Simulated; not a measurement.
Base system: Pb in the fcc (Cu type) structure (space group Fm-3m, No. 225; relaxed with 0.1 eV smearing).

```
CELL_PARAMETERS angstrom
      0.00000     2.46707     2.46707
      2.46707     0.00000     2.46707
      2.46707     2.46707     0.00000
ATOMIC_POSITIONS crystal
  Pb 0.00000 0.00000 0.00000
```

Cartesian axes are those of the cell as printed.

Method: Kohn–Sham DFT with the PBEsol functional, run with PAW and 420 eV plane waves, no spin-orbit coupling.

Perturbation: the cell is scaled by 0.9800 in all directions, atoms relaxed at fixed cell.

Q: Predict the stress tensor and what it implies for the stiffness.

A: Stress of the strained cell less that of the base (GPa, compression positive):
```
    3.3     0.0     0.0
    0.0     3.3     0.0
    0.0     0.0     3.3
```

Then B = −ΔP/(ΔV/V₀) with ΔV/V₀ = -0.0588 gives secant stiffness values (nonlinear terms included at this strain): B ≈ 57 GPa.

As a check, the harmonic strain energy −½ V₀ Δσ:ε is 19 meV/atom; the computed energy rise is 17 meV/atom.

Whether these cells are dynamically stable was not tested.
